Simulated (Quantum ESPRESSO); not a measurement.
Worked example: self-consistent single point of CaSiAu (P-6m2, 3 atoms in the cell) in Quantum ESPRESSO

Method of the run: PBEsol, PseudoDojo standard norm-conserving (PBESOL) pseudopotentials (plane waves; Quantum ESPRESSO).

The input file:

```fortran
&CONTROL
  calculation = 'scf',
  prefix = 'run',
  outdir = './tmp/',
  pseudo_dir = './',
  tprnfor = .true.,
  tstress = .true.,
/
&SYSTEM
  ibrav = 0,
  nat = 3,
  ntyp = 3,
  ecutwfc = 80,
  occupations = 'smearing',
  smearing = 'gaussian',
  degauss = 0.0099958,
/
&ELECTRONS
  conv_thr = 1.0e-11,
  mixing_beta = 0.4,
/
ATOMIC_SPECIES
Ca    40.0780  Ca.upf
Si    28.0850  Si.upf
Au   196.9666  Au.upf
CELL_PARAMETERS {angstrom}
   4.327590071     0.000000000     0.000000000
  -2.163795036     3.747802939     0.000000000
   0.000000000     0.000000000     3.942500000
ATOMIC_POSITIONS {alat}
Ca    0.000000000    0.000000000    0.000000000
Si    0.500000000    0.288675135    0.455507561
Au    0.000000000    0.577350269    0.455507561
K_POINTS {automatic}
6 6 6  0 0 0
```

Output (repeated stretches shortened):

```
     Message from routine setup:
     using ibrav=0 with symmetry is DISCOURAGED, use correct ibrav instead
     G-vector sticks info
     --------------------
     sticks:   dense  smooth     PW     G-vecs:    dense   smooth      PW
     Sum        1483    1483    433                41785    41785    6491

     bravais-lattice index     =            0
     lattice parameter (alat)  =       8.1780  a.u.
     unit-cell volume          =     431.5103 (a.u.)^3
     number of atoms/cell      =            3
     number of atomic types    =            3
     number of electrons       =        33.00
     number of Kohn-Sham states=           21
     kinetic-energy cutoff     =      80.0000  Ry
     charge density cutoff     =     320.0000  Ry
     scf convergence threshold =      1.0E-11
     mixing beta               =       0.4000
     number of iterations used =            8  plain     mixing
     Exchange-correlation= PBESOL
                           (   1   4  10   8   0   0   0)

     crystal axes: (cart. coord. in units of alat)
               a(1) = (   1.000000   0.000000   0.000000 )
               a(2) = (  -0.500000   0.866025   0.000000 )
               a(3) = (   0.000000   0.000000   0.911015 )

     reciprocal axes: (cart. coord. in units 2 pi/alat)
               b(1) = (  1.000000  0.577350 -0.000000 )
               b(2) = (  0.000000  1.154701  0.000000 )
               b(3) = (  0.000000 -0.000000  1.097677 )

     ./Ca.upf
     Pseudo is Norm-conserving + core correction, Zval = 10.0
     Using radial grid of 1746 points,  6 beta functions with:

     ./Si.upf
     Pseudo is Norm-conserving + core correction, Zval =  4.0
     Using radial grid of 1510 points,  6 beta functions with:

     ./Au.upf
     Pseudo is Norm-conserving + core correction, Zval = 19.0
     Using radial grid of 1340 points,  7 beta functions with:

     atomic species   valence    mass     pseudopotential
     Ca               10.00    40.07800     Ca( 1.00)
     Si                4.00    28.08500     Si( 1.00)
     Au               19.00   196.96660     Au( 1.00)

     12 Sym. Ops. (no inversion) found

   Cartesian axes

     site n.     atom                  positions (alat units)
         1        Ca     tau(   1) = (   0.0000000   0.0000000   0.0000000  )
         2        Si     tau(   2) = (   0.5000000   0.2886751   0.4555076  )
         3        Au     tau(   3) = (   0.0000000   0.5773503   0.4555076  )

     number of k points=    28  Gaussian smearing, width (Ry)=  0.0100
                       cart. coord. in units 2pi/alat
        k(    1) = (   0.0000000   0.0000000   0.0000000), wk =   0.0092593
        k(    2) = (   0.0000000   0.0000000   0.1829461), wk =   0.0185185
        k(    3) = (   0.0000000   0.0000000   0.3658922), wk =   0.0185185
   [... 25 lines left out ...]

     Dense  grid:    41785 G-vectors     FFT dimensions: (  48,  48,  45)

     Initial potential from superposition of free atoms

     starting charge      32.9946, renormalised to      33.0000

     Self-consistent Calculation

     iteration #  1     ecut=    80.00 Ry     beta= 0.40
     Davidson diagonalization with overlap
     ethr =  1.00E-02,  avg # of iterations =  7.1

     total energy              =    -380.56904053 Ry
     estimated scf accuracy    <       0.46062625 Ry

     iteration #  2     ecut=    80.00 Ry     beta= 0.40
     Davidson diagonalization with overlap
     ethr =  1.40E-03,  avg # of iterations =  2.3

     total energy              =    -380.72888900 Ry
     estimated scf accuracy    <       0.10742949 Ry

     iteration #  3     ecut=    80.00 Ry     beta= 0.40
     Davidson diagonalization with overlap
     ethr =  3.26E-04,  avg # of iterations =  4.3

     total energy              =    -380.74457818 Ry
     estimated scf accuracy    <       0.00487094 Ry

   [... 7 blocks of this kind left out ...]

     iteration # 11     ecut=    80.00 Ry     beta= 0.40
     Davidson diagonalization with overlap
     ethr =  3.17E-12,  avg # of iterations =  3.5

     total energy              =    -380.74643355 Ry
     estimated scf accuracy    <          4.0E-10 Ry

     iteration # 12     ecut=    80.00 Ry     beta= 0.40
     Davidson diagonalization with overlap
     ethr =  1.21E-12,  avg # of iterations =  2.6

     End of self-consistent calculation

          k = 0.0000 0.0000 0.0000 (  5283 PWs)   bands (ev):

   -95.5299 -46.8484 -46.8484 -46.7150 -29.5966 -10.6988 -10.6988 -10.6686
     1.1606   5.1134   5.1134   5.8186   6.3535   6.3535  11.2745  11.5130
    11.5130  11.8591  13.6776  15.7876  15.7878

          k = 0.0000 0.0000 0.1829 (  5241 PWs)   bands (ev):

   -95.5299 -46.8484 -46.8484 -46.7154 -29.5953 -10.6965 -10.6965 -10.6941
     1.3378   5.1025   5.1025   5.9669   6.2924   6.2924   9.9896  11.7618
    11.7618  12.2670  14.2208  14.3953  14.3953

   [... 26 blocks of this kind left out ...]

     the Fermi energy is    11.0186 ev

!    total energy              =    -380.74643355 Ry
     estimated scf accuracy    <          8.8E-12 Ry
     smearing contrib. (-TS)   =      -0.00064873 Ry
     internal energy E=F+TS    =    -380.74578483 Ry

     The total energy is F=E-TS. E is the sum of the following terms:
     one-electron contribution =    -181.79792415 Ry
     hartree contribution      =     100.15726629 Ry
     xc contribution           =     -67.84067464 Ry
     ewald contribution        =    -231.26445233 Ry

     convergence has been achieved in  12 iterations

     Forces acting on atoms (cartesian axes, Ry/au):

     atom    1 type  1   force =     0.00000000    0.00000000    0.00000000
   [... zero for the other atoms too ...]

     Total force =     0.000000     Total SCF correction =     0.000000

          total   stress  (Ry/bohr**3)                   (kbar)     P=      -21.38
  -0.00017825  -0.00000000   0.00000000          -26.22       -0.00        0.00
  -0.00000000  -0.00017825  -0.00000000           -0.00      -26.22       -0.00
   0.00000000   0.00000000  -0.00007952            0.00        0.00      -11.70

   JOB DONE.
```

The run converged in 12 iterations.

The starting cell comes from a database of computed structures (which also holds hypothetical and non-ambient phases and stackings), without a prior relaxation at this level.

Cost on one core of a shared machine: roughly 40 s.
